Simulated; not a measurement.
Results of PBEsol+SOC (plane waves, PAW) for wurtzite ZnTe (metastable phase).

Settings: plane-wave cutoff 520 eV, 12×12×6 k mesh (along the axes of the cell as run), Fermi–Dirac smearing 0.01 eV, PAW data made under PBE.

Response to compression and expansion:

Shape and atoms are relaxed at each volume.

```tsv
V (Å³/atom)	P (GPa)	direct gap at Γ (eV)	c (Å)	a (Å)
26.816	2.22	1.173	6.958	4.219
27.375	1.05	1.075	7.003	4.249
27.934	0.00	0.982	7.045	4.279
28.492	-0.94	0.888	7.092	4.308
29.051	-1.77	0.804	7.132	4.338
```

A straight line through the gaps at Γ against ln V gives a volume deformation potential dE_g(Γ)/d ln V of -4.6 eV: the gap at Γ widens under compression.

Note: the bulk modulus comes from volumes at which shape and atoms were relaxed.

The program is an electronic-structure code.
